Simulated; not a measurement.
# ZnGeP2: response to strain

The parent structure is ZnGeP$_{2}$ in the chalcopyrite structure (space group I-42d, No. 122; a = 5.500 Å, c = 10.844 Å). Axes: x, y, z lie along a, b, c of the conventional cell.

Strains are applied to the cell and any free atomic positions relax.

Method: PBE (plane waves to 420 eV, PAW, no SOC).

Notes on the quantities. energy relative to the base: free energy F; band gap: an upper bound: an edge found on the path is not a true extremum; the base alone; pressure: mean of the normal stresses, compression positive.

```json
[
 {"case": "base", "energy relative to the base": "0 meV/atom", "band gap": "1.14 eV", "volume per atom": "20.50 Å³", "pressure": "0.00 GPa"},
 {"case": "isotropic strain −0.84 %", "energy relative to the base": "+3.1 meV/atom", "band gap": "1.20 eV", "volume per atom": "19.99 Å³", "pressure": "2.00 GPa"},
 {"case": "uniaxial strain ε_xx = −4.66 %", "energy relative to the base": "+17 meV/atom", "band gap": "0.88 eV", "volume per atom": "19.55 Å³", "pressure": "3.91 GPa"},
 {"case": "uniaxial strain ε_xx = +2.02 %", "energy relative to the base": "+3.1 meV/atom", "band gap": "1.02 eV", "volume per atom": "20.92 Å³", "pressure": "-1.42 GPa"},
 {"case": "uniaxial strain ε_zz = +4.69 %", "energy relative to the base": "+16 meV/atom", "band gap": "0.79 eV", "volume per atom": "21.46 Å³", "pressure": "-3.09 GPa"},
 {"case": "tensor shear ε_yz = −1.33 %", "energy relative to the base": "+2.8 meV/atom", "band gap": "0.95 eV", "volume per atom": "20.50 Å³", "pressure": "0.03 GPa"}
]
```

No phonon test of stability was made.

The program is a quantum-chemistry and plane-wave code.
